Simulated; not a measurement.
zinc-blende BP, cell B32P32, at 300 K and a fixed volume of 11.76 Å³/atom (total pressure 2.6 GPa in the classical run, on this k-sampling). Method: PBE (plane waves, PAW). k-points: Γ only. The nuclei were sampled twice by Langevin dynamics: as classical particles (2.6 ps), and as quantum particles by path-integral MD with a ring of 6 beads (0.7 ps). The classical run's thermal shifts were scaled from its mean of 299 K to the target. k_BT = 25.9 meV. The gap is between the highest filled and lowest empty level at Γ; in so small a cell, the nuclei's motion splits degenerate band edges, which exaggerates the gap's narrowing against a large crystal's.

With classical nuclei:

| Quantity | Result |
|---|---|
| kinetic energy of the nuclei (meV/atom) | 39 |
| potential energy above the static lattice (meV/atom) | 39 ± 1 |
| pressure above the static lattice's (GPa) | 0.88 ± 0.02 |
| U_iso of B (mean-square displacement along one axis) | 0.0023 Å² |
| U_iso of P (mean-square displacement along one axis) | 0.0020 Å² |
| B-P bond: mean and spread (Å) | 1.971, 0.044 |
| shift of the gap at the cell's Γ point from the static lattice (meV) | -190 |

Q: What do these quantities become with quantum nuclei?

A: 
kinetic energy of the nuclei (meV/atom): 60
potential energy above the static lattice (meV/atom): 60 ± 1
pressure above the static lattice's (GPa): 1.48 ± 0.02
U_iso of B (mean-square displacement along one axis): 0.0033 Å²
U_iso of P (mean-square displacement along one axis): 0.0024 Å²
B-P bond: mean and spread (Å): 1.972, 0.058
shift of the gap at the cell's Γ point from the static lattice (meV): -270
